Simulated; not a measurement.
Starting geometry of a relaxation of a model of amorphous Si₂₄O₅₁Y₂, as a machine-learned potential (CHGNet) left it. It is a model cell: composition and starting density were chosen by hand, and all elements were melted together.

```yaml
crystal:
  lattice:
    - [10.51372, 0.00000, 0.00000]
    - [0.00000, 10.51372, 0.00000]
    - [0.00000, 0.00000, 10.51372]
  atoms:
    - { symbol: Si, position: [0.29884, 0.69699, 0.64917] }
    - { symbol: Si, position: [0.71967, 0.39186, 0.02139] }
    - { symbol: Si, position: [0.94775, 0.47440, 0.86746] }
    - { symbol: Si, position: [0.38320, 0.71629, 0.90567] }
    - { symbol: Si, position: [0.13301, 0.96444, 0.12223] }
    - { symbol: Si, position: [0.84176, 0.65052, 0.06132] }
    - { symbol: Si, position: [0.25540, 0.05490, 0.88464] }
    - { symbol: Si, position: [0.18699, 0.51056, 0.44320] }
    - { symbol: Si, position: [0.03582, 0.73256, 0.28660] }
    - { symbol: Si, position: [0.88069, 0.34359, 0.39366] }
    - { symbol: Si, position: [0.67847, 0.89762, 0.01849] }
    - { symbol: Si, position: [0.90555, 0.05146, 0.99788] }
    - { symbol: Si, position: [0.47361, 0.45177, 0.86834] }
    - { symbol: Si, position: [0.45108, 0.77755, 0.18493] }
    - { symbol: Si, position: [0.50883, 0.96380, 0.78522] }
    - { symbol: Si, position: [0.20039, 0.34019, 0.95246] }
    - { symbol: Si, position: [0.08278, 0.22730, 0.52945] }
    - { symbol: Si, position: [0.89538, 0.85215, 0.52155] }
    - { symbol: Si, position: [0.62640, 0.27115, 0.26374] }
    - { symbol: Si, position: [0.05232, 0.23586, 0.16621] }
    - { symbol: Si, position: [0.84308, 0.56283, 0.59843] }
    - { symbol: Si, position: [0.54047, 0.54204, 0.60892] }
    - { symbol: Si, position: [0.01997, 0.04442, 0.73243] }
    - { symbol: Si, position: [0.45948, 0.50253, 0.32401] }
    - { symbol: O, position: [0.00410, 0.83592, 0.40299] }
    - { symbol: O, position: [0.21915, 0.58487, 0.57441] }
    - { symbol: O, position: [0.58117, 0.13379, 0.31592] }
    - { symbol: O, position: [0.88770, 0.71023, 0.58210] }
    - { symbol: O, position: [0.05895, 0.18565, 0.67905] }
    - { symbol: O, position: [0.11715, 0.09412, 0.21383] }
    - { symbol: O, position: [0.14271, 0.83612, 0.21812] }
    - { symbol: O, position: [0.74601, 0.53081, 0.09322] }
    - { symbol: O, position: [0.62827, 0.96208, 0.88669] }
    - { symbol: O, position: [0.16371, 0.32612, 0.10498] }
    - { symbol: O, position: [0.25386, 0.98657, 0.02803] }
    - { symbol: O, position: [0.30780, 0.48552, 0.35034] }
    - { symbol: O, position: [0.13081, 0.37356, 0.49258] }
    - { symbol: O, position: [0.48672, 0.43736, 0.71281] }
    - { symbol: O, position: [0.76261, 0.76792, 0.99980] }
    - { symbol: O, position: [0.94382, 0.60457, 0.95416] }
    - { symbol: O, position: [0.73280, 0.32508, 0.36330] }
    - { symbol: O, position: [0.40325, 0.86971, 0.30460] }
    - { symbol: O, position: [0.45243, 0.66910, 0.62418] }
    - { symbol: O, position: [0.93274, 0.22790, 0.48226] }
    - { symbol: O, position: [0.35863, 0.74990, 0.05823] }
    - { symbol: O, position: [0.69154, 0.56566, 0.63265] }
    - { symbol: O, position: [0.15011, 0.98216, 0.79490] }
    - { symbol: O, position: [0.51066, 0.37710, 0.24959] }
    - { symbol: O, position: [0.95527, 0.18538, 0.05661] }
    - { symbol: O, position: [0.26394, 0.83008, 0.58110] }
    - { symbol: O, position: [0.54399, 0.98382, 0.63778] }
    - { symbol: O, position: [0.17719, 0.12182, 0.47005] }
    - { symbol: O, position: [0.48542, 0.63647, 0.24611] }
    - { symbol: O, position: [0.70064, 0.27902, 0.12528] }
    - { symbol: O, position: [0.20165, 0.19683, 0.89998] }
    - { symbol: O, position: [0.92082, 0.69680, 0.19070] }
    - { symbol: O, position: [0.48594, 0.60053, 0.90907] }
    - { symbol: O, position: [0.77430, 0.00969, 0.06834] }
    - { symbol: O, position: [0.96635, 0.94979, 0.62048] }
    - { symbol: O, position: [0.91893, 0.50296, 0.71890] }
    - { symbol: O, position: [0.52988, 0.49922, 0.46171] }
    - { symbol: O, position: [0.39907, 0.06690, 0.83047] }
    - { symbol: O, position: [0.76549, 0.90234, 0.46017] }
    - { symbol: O, position: [0.09098, 0.41943, 0.87916] }
    - { symbol: O, position: [0.33936, 0.40050, 0.92560] }
    - { symbol: O, position: [0.59240, 0.38188, 0.93472] }
    - { symbol: O, position: [0.57390, 0.85902, 0.12800] }
    - { symbol: O, position: [0.88174, 0.48172, 0.46994] }
    - { symbol: O, position: [0.44434, 0.83032, 0.82577] }
    - { symbol: O, position: [0.97501, 0.32572, 0.26656] }
    - { symbol: O, position: [0.00659, 0.93891, 0.03984] }
    - { symbol: O, position: [0.09828, 0.60639, 0.35002] }
    - { symbol: O, position: [0.83975, 0.37679, 0.92294] }
    - { symbol: O, position: [0.26683, 0.67840, 0.80482] }
    - { symbol: O, position: [0.90897, 0.05711, 0.84266] }
    - { symbol: Y, position: [0.57800, 0.96889, 0.43384] }
    - { symbol: Y, position: [0.21941, 0.93348, 0.41832] }
```

Level of theory: PBE, scalar-relativistic without spin-orbit coupling (plane waves to 420 eV, PAW). Sampling: the zone centre alone; Fermi-Dirac width 0.02 eV; no spin polarisation. The cell is held.

Neighbours within Si-Si 2.60 Å, Si-O 1.90 Å, Si-Y 3.09 Å, O-O 1.58 Å, O-Y 2.82 Å, Y-Y 3.74 Å count as bonded. Two cations that share two anions don't count as bonded, nor two that share one unless they lie closer than Si-Si 2.38 Å, Si-Y 3.01 Å, Y-Y 3.64 Å.

### Question
What does the relaxation do?

### Answer
The energy falls by 1 meV/atom in 9 steps, and the largest force component goes from 0.35 to 0.009 eV/Å. Self-consistency was reached. Stress components of up to 3.2 GPa stay. Mean coordination at one set of cut-offs (metal atoms count anions alone where O, N, F or Cl are present): Si 4.00 to 4.00, O 2.06 to 2.06, Y 4.50 to 4.50.

### Question
How do the atoms move (Å, apart from the cell's own change and a common shift)?

### Answer

```csv
atom,dx,dy,dz
O69,-0.24,0.08,0.03
O33,-0.02,-0.15,-0.12
O51,-0.14,-0.05,-0.05
O58,-0.07,0.03,-0.11
O74,-0.02,-0.11,0.00
O26,0.06,-0.07,-0.01
Si15,-0.08,-0.02,-0.03
O65,0.03,0.02,0.08
O62,0.03,0.07,0.03
O44,0.05,-0.05,-0.05
O48,0.06,0.05,-0.03
O45,-0.06,-0.05,0.03
Si11,-0.03,-0.03,-0.06
Si4,-0.07,-0.02,0.02
O67,-0.04,-0.01,-0.06
O50,-0.04,-0.06,0.01
O37,0.03,-0.03,-0.05
O52,0.06,-0.02,0.02
O66,0.03,0.06,0.01
O36,0.00,0.01,-0.06
Y76,0.03,0.05,0.00
O53,0.03,0.04,0.04
O73,0.04,0.02,0.03
O61,-0.04,-0.03,0.03
O57,0.01,0.05,0.00
O40,0.04,0.01,0.03
Si13,0.01,0.03,0.04
O68,0.03,-0.03,0.03
O47,0.04,0.03,-0.02
Si1,0.00,-0.05,0.01
Si17,0.04,-0.02,-0.02
O71,-0.05,0.00,0.01
Si2,0.03,0.03,0.01
O46,0.00,-0.05,0.01
O27,-0.01,0.03,-0.03
Si3,0.04,0.02,0.02
O54,0.05,0.01,0.00
O38,-0.03,0.01,0.04
Y77,0.00,-0.03,0.04
O64,0.04,0.02,-0.01
O32,0.02,0.03,0.02
Si8,0.03,-0.02,-0.03
O72,0.03,0.03,0.01
O70,-0.02,0.03,-0.02
O49,-0.04,0.00,0.01
O59,0.04,-0.01,0.00
O43,0.02,0.01,0.03
Si12,-0.02,0.01,-0.03
Si19,0.03,0.02,-0.01
O60,0.03,0.02,0.02
Si5,-0.03,0.00,-0.01
O75,0.02,0.02,-0.02
O41,0.01,-0.01,0.03
O34,-0.03,0.01,0.01
O63,0.00,0.00,0.03
Si23,0.03,0.01,-0.01
Si6,0.03,0.02,0.01
Si16,0.02,0.01,0.03
O30,-0.03,-0.01,-0.01
Si7,0.02,0.02,0.01
O35,-0.03,-0.01,-0.01
O39,0.03,0.01,-0.01
Si10,0.02,-0.02,0.01
O42,0.01,0.02,0.02
Si22,-0.01,-0.01,0.02
Si14,-0.02,0.01,0.00
O56,0.00,0.02,0.02
Si21,0.01,-0.02,0.01
O55,-0.01,0.01,0.02
Si20,-0.02,-0.01,0.00
O29,0.01,0.01,-0.02
O28,-0.02,-0.01,0.00
Si24,0.01,0.02,0.00
Si18,0.01,-0.01,0.01
Si9,0.01,0.01,0.00
O25,0.01,0.00,0.01
O31,0.00,0.01,0.00
```
